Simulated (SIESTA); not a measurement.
Input and output of a self-consistent single point for SrC2 (R-3m, 3 atoms in the cell) (SIESTA)

Computed with LDA PW92, numerical atomic orbitals TZP, PseudoDojo LDA standard norm-conserving potentials (rewritten from UPF to PSML) run with SIESTA 5.4.2.

Input:

```
# files in the folder: Sr.psml C.psml (PseudoDojo LDA standard)
SystemName  SrC2
SystemLabel src2

NumberOfAtoms                3
NumberOfSpecies              2
%block ChemicalSpeciesLabel
  1 38 Sr
  2 6 C
%endblock ChemicalSpeciesLabel
LatticeConstant              1.0 Bohr
%block LatticeVectors
     4.757054817    2.746486376    4.358961332
    -4.757054817    2.746486376    4.358961332
     0.000000000   -5.492974641    4.358961332
%endblock LatticeVectors
AtomicCoordinatesFormat      Ang
%block AtomicCoordinatesAndAtomicSpecies
     0.000000000    0.000000000    0.000000000  1
    -0.000000000   -0.000000592    4.093540253  2
     0.000000000   -0.000000408    2.826448747  2
%endblock AtomicCoordinatesAndAtomicSpecies

XC.functional                LDA
XC.authors                   PW92
PAO.BasisSize                TZP
PAO.EnergyShift              0.005 Ry
MeshCutoff                   400 Ry
%block kgrid.MonkhorstPack
    9   0   0  0.0
    0   9   0  0.0
    0   0   9  0.0
%endblock kgrid.MonkhorstPack
OccupationFunction           FD
ElectronicTemperature        10 K

MaxSCFIterations             150
SCF.Mixer.Method             Pulay
SCF.Mixer.Weight             0.25
SCF.Mixer.History            8
SCF.DM.Tolerance             1.0E-04
Diag.ParallelOverK           true
WriteForces                  true
Charge.Mulliken              end
```

The program printed (abridged):

```
reinit: Reading from file input.fdf

reinit: System Name: SrC2
reinit: System Label: src2

coor:   Atomic-coordinates input format  =     Cartesian coordinates
coor:                                          (in Angstroms)

siesta: Atomic coordinates (Bohr) and species
siesta:      0.00000   0.00000   0.00000  1        1
siesta:     -0.00000  -0.00000   7.73567  2        2
siesta:      0.00000  -0.00000   5.34121  2        3

siesta: System type = bulk

initatomlists: Number of atoms, orbitals, and projectors:      3    44    34

siesta: ******************** Simulation parameters ****************************
redata: Spin configuration                          = none
redata: Time-Reversal Symmetry                      = T
redata: Number of Atomic Species                    =        2
redata: Mesh Cutoff                                 =   400.0000 Ry
redata: Net charge of the system                    =     0.0000 |e|
redata: Min. number of SCF Iter                     =        0
redata: Max. number of SCF Iter                     =      150
redata: SCF convergence failure will abort job
redata: SCF mix quantity                            = Hamiltonian
redata: Mix DM or H after convergence               =   F
redata: Recompute H after scf cycle                 =   F
redata: Mix DM in first SCF step                    =   T
redata: No kicks to SCF
redata: DM Mixing Weight for Kicks                  =     0.5000
redata: Require Harris convergence for SCF          =   F
redata: Harris energy tolerance for SCF             =     0.000100 eV
redata: Require DM convergence for SCF              =   T
redata: DM tolerance for SCF                        =     0.000100
redata: Require EDM convergence for SCF             =   F
redata: EDM tolerance for SCF                       =     0.001000 eV
redata: Require H convergence for SCF               =   T
redata: Hamiltonian tolerance for SCF               =     0.001000 eV
   [... lines left out ...]
diag: Parallel distribution                         =     1 x     1
diag: Used triangular part                          = Lower
diag: Absolute tolerance                            =  0.100E-15
diag: Orthogonalization factor                      =  0.100E-05
diag: Memory factor                                 =  1.0000

superc: Internal auxiliary supercell:     5 x     5 x     5  =     125
superc: Number of atoms, orbitals, and projectors:    375   5500   4250

                        Single-point calculation

superc: Internal auxiliary supercell:     5 x     5 x     5  =     125
superc: Number of atoms, orbitals, and projectors:    375   5500   4250

outcell: Unit cell vectors (Ang):
        2.517325    1.453378    2.306663
       -2.517325    1.453378    2.306663
        0.000000   -2.906757    2.306663

outcell: Cell vector modules (Ang)   :    3.710785    3.710785    3.710786
outcell: Cell angles (23,13,12) (deg):     85.4345     85.4345     85.4345
outcell: Cell volume (Ang**3)        :     50.6353
new_DM -- step:     1
Initializing Density Matrix...

Attempting to read DM from file... Failed...
DM filled with atomic data:

InitMesh: MESH = 48 x 48 x 48 = 110592
InitMesh: Mesh cutoff (required, used) =   400.000   467.930 Ry

stepf: Fermi-Dirac step function
        iscf     Eharris(eV)        E_KS(eV)     FreeEng(eV)     dDmax    Ef(eV) dHmax(eV)
   scf:    1    -1246.786221    -1256.140278    -1256.140278  1.613823 -7.103906  7.154258
   scf:    2    -1259.259877    -1257.854250    -1257.854250  0.292839 -8.134083  3.518989
   scf:    3    -1258.611497    -1258.404165    -1258.404165  0.394939 -5.916417  0.258048
   scf:    4    -1258.327768    -1258.380340    -1258.380340  0.101131 -5.953420  0.769273
   scf:    5    -1258.422544    -1258.403989    -1258.403989  0.048618 -6.029360  0.343945
   scf:    6    -1258.412364    -1258.409757    -1258.409757  0.038444 -6.073280  0.003849
   scf:    7    -1258.409757    -1258.409757    -1258.409757  0.000023 -6.073279  0.004040
   scf:    8    -1258.409756    -1258.409757    -1258.409757  0.001101 -6.071483  0.003238
mix: Pulay -- inversion failed, > SVD [rank/size] 5 / 7
   scf:    9    -1258.409758    -1258.409758    -1258.409758  0.000286 -6.071625  0.000943
mix: Pulay -- inversion failed, > SVD [rank/size] 4 / 7
   scf:   10    -1258.409758    -1258.409758    -1258.409758  0.000098 -6.071514  0.000081
SCF Convergence by DM+H criterion
max |DM_out - DM_in|         :     0.0000979397
max |H_out - H_in|      (eV) :     0.0000805643
SCF cycle converged after 10 iterations

Using DM_out to compute the final energy and forces

siesta: E_KS(eV) =            -1258.4098

siesta: E_KS - E_eggbox =     -1258.4098

siesta: Atomic forces (eV/Ang):
     1   -0.000000   -0.000000    0.000000
     2    0.000000   -0.000001    1.512768
     3   -0.000000    0.000001   -1.512768
   Tot   -0.000000   -0.000000    0.000000
   Max    1.512768
   Res    0.713126    sqrt( Sum f_i^2 / 3N )
   Max    1.512768    constrained

Stress tensor Voigt[x,y,z,yz,xz,xy] (kbar):       36.44       36.44      -52.86       -0.00        0.00        0.00
(Free)E + p*V (eV/cell)    -1258.6207
Target enthalpy (eV/cell)    -1258.4098

siesta: Program's energy decomposition (eV):
siesta: Ebs     =      -341.910476
siesta: Eions   =      2248.734926
siesta: Ena     =       735.197659
siesta: Ekin    =       458.722180
siesta: Enl     =       133.581158
siesta: Eso     =         0.000000
siesta: Edftu   =         0.000000
siesta: DEna    =         0.742550
siesta: DUscf   =         1.629696
siesta: DUext   =         0.000000
siesta: Ex      =      -302.296656
siesta: Ec      =       -37.251418
siesta: Exc     =      -339.548074
siesta: Eharris =     -1258.409758
siesta: Etot    =     -1258.409758
siesta: FreeEng =     -1258.409758

siesta: Atomic forces (eV/Ang):
siesta:      1   -0.000000   -0.000000    0.000000
siesta:      2    0.000000   -0.000001    1.512768
siesta:      3   -0.000000    0.000001   -1.512768
siesta: ----------------------------------------
siesta:    Tot   -0.000000   -0.000000    0.000000

siesta: Stress tensor (static) (eV/Ang**3):
siesta:     0.022743    0.000000    0.000000
siesta:     0.000000    0.022744   -0.000000
siesta:     0.000000   -0.000000   -0.032990

siesta: Cell volume =         50.635298 Ang**3

siesta: Pressure (static):
siesta:                Solid            Molecule  Units
siesta:          -0.00004537         -0.00018280  Ry/Bohr**3
siesta:          -0.00416559         -0.01678403  eV/Ang**3
siesta:          -6.67400996        -26.89098102  kBar

mulliken: Atomic and Orbital Populations:

Species: Sr
Atom  Qatom  Qorb
               4s      5s      5s      5s      4py     4pz     4px     5py
               5pz     5px
   1  8.922   1.872   0.308  -0.094   0.229   1.946   1.934   1.946   0.274
              0.234   0.274

Species: C
Atom  Qatom  Qorb
               2s      2s      2s      2py     2pz     2px     2py     2pz
               2px     2py     2pz     2px     3Pdxy   3Pdyz   3Pdz2   3Pdxz
               3Pdx2-y2
   2  4.539   1.102   0.376  -0.156   1.118   1.757   1.118   0.268   0.169
              0.268  -0.480  -0.601  -0.480   0.007   0.029   0.010   0.029

              0.007
   3  4.539   1.102   0.376  -0.156   1.118   1.757   1.118   0.268   0.169
              0.268  -0.480  -0.601  -0.480   0.007   0.029   0.010   0.029

              0.007

mulliken: Qtot =       18.000

Mulliken Atomic Populations:
Atom #   charge [q] valence [e]  Species
     1     1.077700    8.922300  Sr
     2    -0.538850    4.538850  C
     3    -0.538850    4.538850  C
 Total    -0.000000
```

The run converged in 10 iterations.

The starting cell comes from a database of computed structures (which also holds hypothetical and non-ambient phases and stackings), without a prior relaxation at this level. Values carry the incompleteness of an atom-centred basis. Forces in this geometry exceed 1 eV/Å.
